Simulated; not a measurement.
TeO2 under a change: pressure 0.7 GPa

Start from TeO2 (space group P4_12_12, No. 92; a = 4.837 Å, c = 7.469 Å).

Now apply this change: cell and atoms relaxed at a pressure of 0.7 GPa.

All numbers come from PBEsol/PAW, scalar-relativistic without spin-orbit coupling. Γ-centred 6×6×4 mesh, Fermi–Dirac width 0.05 eV.

| quantity | base | changed | shift |
|---|---|---|---|
| volume per atom | 14.56 Å³ | 14.34 Å³ | -0.22 Å³ |
| density | 6.07 g/cm³ | 6.16 g/cm³ | +0.09 g/cm³ |
| lattice parameter a | 9.140 bohr | 9.086 bohr | -0.054 bohr |
| c/a ratio | 1.544 | 1.548 | +0.004 |
| enthalpy H = E + PV relative to the base's energy | – | +0.06 eV/atom | – |
| band gap | 2.87 eV | 2.88 eV | +0.01 eV |
| gap character | indirect, k = (0, 1/3, 1/4) in the run's primitive reciprocal basis → M–Γ (50 % along) | indirect, k = (0, 1/3, 1/4) in the run's primitive reciprocal basis → M–Γ (50 % along) | – |
| mean gap deformation potential ΔEg/Δln V | – | -0.6 eV | – |
| width of the top valence band | 0.64 eV | 0.60 eV | -0.035 eV |

Final structure:

```xyz
12
Lattice="4.8079 0.0000 0.0000 0.0000 4.8079 0.0000 0.0000 0.0000 7.4425" Properties=species:S:1:pos:R:3 pbc="T T T"
Te     4.7229     4.7229     3.7212
Te     2.4890     2.3189     5.5819
Te     0.0850     0.0850     0.0000
Te     2.3189     2.4890     1.8606
O      3.6081     4.1321     2.2823
O      3.0798     1.2041     4.1429
O      1.1998     0.6758     6.0035
O      1.7281     3.6038     0.4217
O      1.2041     3.0798     3.2996
O      0.6758     1.1998     1.4390
O      3.6038     1.7281     7.0208
O      4.1321     3.6081     5.1602
```

Cost of the whole job for the changed cell (relaxation, final SCF and bands): roughly 5 core-minutes.

With Te present, leaving out spin-orbit coupling can change the band edges. Load acts through the strain it causes; cell and atoms are relaxed under it. No phonon test of stability was made.
